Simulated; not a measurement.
What Ta → Nb does to TaN

The reference is TaN in the rock salt structure (space group Fm-3m, No. 225; a = 4.396 Å).

Now apply this change: every Ta is replaced by Nb, then cell and atoms are relaxed.

Computed with an electronic-structure code, r2SCAN, PAW, cutoff 500 eV, no spin-orbit coupling, earlier PAW set. k-mesh 18×18×18 (Γ-centred); smearing 0.05 eV (Fermi–Dirac).

The volume per atom grows by 0.11 Å³, from 10.62 Å³ to 10.73 Å³ and the density shrinks by 6.97 g/cm³ (15.24 g/cm³ → 8.27 g/cm³). The lattice parameter a goes up by 0.016 Å (4.396 Å → 4.412 Å) and the space group stays Fm-3m (No. 225). The shortest interatomic distance increases by 0.008 Å (2.198 Å → 2.206 Å) and the band gap is still zero.

Final structure:

```
CELL_PARAMETERS angstrom
      0.00000     2.20579     2.20579
      2.20579     0.00000     2.20579
      2.20579     2.20579     0.00000
ATOMIC_POSITIONS crystal
  N  0.00000 0.00000 0.00000
  Nb 0.50000 0.50000 0.50000
```

No phonon test of stability was made. The final runs are not spin-polarised. This is not the structure that TaN has at room temperature and ambient pressure.
